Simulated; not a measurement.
Start of a relaxation of CaF2-ML on GaS (with S of the lower layer towards F of the upper; CaF2-ML a predicted or substrate-bound sheet, here free; layers strained to one cell):

```
CELL_PARAMETERS angstrom
      3.59134     0.00000     0.00000
     -1.79567     3.11019     0.00000
      0.00000     0.00000    27.64000
ATOMIC_POSITIONS crystal
  S  0.66667 0.33333 0.32562
  Ga 0.33333 0.66667 0.36505
  Ga 0.33333 0.66667 0.45405
  S  0.66667 0.33333 0.49349
  F  0.33333 0.66667 0.60564
  Ca 0.00000 0.00000 0.64001
  F  0.66667 0.33333 0.67438
```

Level of theory: PBE (plane waves to 420 eV, PAW). Spin–orbit coupling is left out. Its k-point mesh 9×9×1, Fermi–Dirac width 0.01 eV. A dipole correction is on.

Without a dispersion term the force test is met over a range of spacings. Held fixed: the whole cell; free forces relaxed under 0.012 eV/Å.

### Question
What does it relax into, and how much energy is released?

### Answer
The energy falls by 0.008 eV, and the end has space group P3m1, which the start had and the run cannot lower; the largest move of an atom within the cell is 0.284 Å (F7).

```
CELL_PARAMETERS angstrom
      3.59134     0.00000     0.00000
     -1.79567     3.11019     0.00000
      0.00000     0.00000    27.64000
ATOMIC_POSITIONS crystal
  S  0.66667 0.33333 0.31774
  Ga 0.33333 0.66667 0.35758
  Ga 0.33333 0.66667 0.44694
  S  0.66667 0.33333 0.48675
  F  0.33333 0.66667 0.61483
  Ca 0.00000 0.00000 0.64975
  F  0.66667 0.33333 0.68466
```
